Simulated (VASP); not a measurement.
**CdO: energy against volume**

CdO (rock salt, Fm-3m, 13.670 Å³/atom and stress up to 0.17 GPa in the relaxed cell, cube axes along x, y and z) under an equal strain ε along all three axes. PBE in VASP (plane waves, PAW), 600 eV, 12×12×12 Γ-centred mesh, Methfessel-Paxton smearing 0.10 eV; ions are relaxed, or left where forces stay under 0.02 eV/Å, within the symmetry of each cell. Against the start cell, which lies near the measured one, the relaxed cell differs by 5.3 % in volume; the values below rest on it.

Here V stands for volume and E for E less E0.

```csv
volume (Å³/atom),E less E0 (meV/atom),pressure (GPa)
12.4762,?,?
12.8660,21.67,8.69
13.0640,12.08,6.21
13.2639,5.40,3.92
13.4659,1.40,1.80
13.6699,0.00,-0.17
13.8760,1.01,-1.99
14.0841,4.31,-3.67
14.2943,9.77,-5.22
14.5066,17.27,-6.65
```

Problem. Using the third-order Birch-Murnaghan form, a cubic in V^(-2/3), estimate the missing E at V = 12.4762 from the other rows, showing the fit.

Solution. With u = V^(-2/3) - 0.175, the rows have u = 0.007126, 0.005281, 0.003465, 0.001676, -0.000087, -0.001823, -0.003533, -0.005218, -0.006879. Least squares gives E = 0.008 + 169.34·u + 395970·u² + 956120·u³. Residuals (row less fit): 0.002, -0.006, 0.011, -0.009, 0.004, 0.001, 0.000, 0.000, 0.001; standard error 0.007 (degrees of freedom: 5). Its minimum lies at u = -0.000214, so V0 = (0.174786)^(-3/2) = 13.68. There d²E/du² = 790700 and d³E/du³ = 5737000, so B0 = (4/9) × 13.68^(-7/3) × 790700 × 0.160218 = 126 GPa (the last factor turns the table's units into GPa), and B0' = 4 + (2/3) × 0.174786 × (5737000)/790700 = 4.8. B0' rests on the cubic coefficient alone and has a standard error of 0.1 from these residuals. At the withheld row, u = 0.010900, so E = 0.008 + 169.34 × 0.010900 + 395970 × 0.010900² + 956120 × 0.010900³ = 50.137 meV/atom. The calculation gives 50.14 meV/atom, which the fit meets to the printed digits. The row lies outside the fitted rows, so this is an extrapolation. From the scatter of the fitted rows alone, a prediction at this place has a standard error of 0.035 meV/atom, so the miss is 0.1 times that.

This level leaves no gap over 0.05 eV at strain -3.00, -2.00, -1.50, -1.00, -0.50, 0.00, 0.50, 1.00, 1.50, 2.00 %. Other structures, which can take over under pressure, weren't tried. The same form fitted to the pressure column gives B0' = 4.9; series where the two differ by over 0.4 aren't shown. Rows are the converged runs of the series near zero and its far end, less any whose ions stayed unrelaxed beside relaxed ones; series whose fitted rows scatter by over a few per cent of the range, as at a crossing or softening among them, aren't shown in this form.
